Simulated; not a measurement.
A free triangular strip chain of Nb atoms, off equilibrium:

```
CELL_PARAMETERS angstrom
     13.50000     0.00000     0.00000
      0.00000    11.00000     0.00000
      0.00000     0.00000     2.53800
ATOMIC_POSITIONS crystal
  Nb 0.42167 0.50000 0.00000
  Nb 0.57833 0.50000 0.50000
```
Starting moments (μB, in the order of the record's atoms Nb Nb): 2.0 2.0.

Method: PBE (plane waves to 420 eV, PAW). Mesh 1×1×120. Collinear spin, started with parallel moments. One-dimensional cell, images about 11 Å apart. A hypothetical model. Values not marked SOC lack spin–orbit coupling. Fermi–Dirac width 0.02 eV.

What forces act on the atoms (eV/Å, in the order given)?


```csv
atom,Fx,Fy,Fz
Nb1,-1.399,0.000,0.000
Nb2,1.399,0.000,0.000
```
